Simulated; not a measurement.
**Ta2O5: pressure series**

Take Ta$_{2}$O$_{5}$ (space group Pmmm, No. 47) as the base.

Ta$_{2}$O$_{5}$ is taken in the orthorhombic space group Pmmm (No. 47), Pearson symbol oP7. Cell: a = 3.670 Å, b = 3.859 Å, c = 6.433 Å, α = β = γ = 90.00°. O1 on 2q has 1 Ta at 2.063 Å and 2 Ta at 2.167 Å (trigonal planar). O2 on 1h has 2 Ta at 1.930 Å (linear). Ta1 on 1d is surrounded by 2 O at 1.930 Å and 4 O at 2.167 Å. O3 on 1b is surrounded by 2 Ta at 1.835 Å (linear). Ta2 on 1a sees 2 O at 1.835 Å and 2 O at 1.930 Å and 2 O at 2.063 Å (octahedral). O4 on 1e is coordinated by 2 Ta at 1.930 Å (linear). (Neighbours: up to the widest gap in distance over summed covalent radii, below 1.35, at either atom; cation-cation and far metal-metal contacts left out.)

Cell and atoms are relaxed at each pressure.

Calculations: PBEsol, no SOC.

Two rows of this table had their results exchanged by mistake.

```csv
pressure,volume per atom (Å³),shortest distance (Å),band gap
pressure −2 GPa,13.15,1.838,0.32 eV
pressure −1 GPa,12.92,1.833,0.33 eV
pressure 0.3 GPa,13.00,1.835,0.32 eV
pressure 0.7 GPa,12.97,1.834,0.32 eV
pressure 1.5 GPa,13.08,1.837,0.32 eV
pressure 3 GPa,12.84,1.830,0.33 eV
pressure 5 GPa,12.72,1.828,0.34 eV
pressure 7.5 GPa,12.59,1.824,0.35 eV
```

Q: Which two?

A: The rows for pressure −1 GPa and pressure 1.5 GPa: the volume has to fall steadily with pressure, so 13.08 Å³ belongs to pressure −1 GPa and 12.92 Å³ to pressure 1.5 GPa.

Spin-orbit coupling, missing from the scalar runs, can matter with Ta. Load acts through the strain it causes; cell and atoms are relaxed under it. This small, high-symmetry cell is an idealised model of Ta$_{2}$O$_{5}$: its small gap is not that of the real oxide, a wide-gap insulator. Whether these cells are dynamically stable was not tested. No other phases were tried under pressure. The base started in Pccm and relaxed to Pmmm at this level.
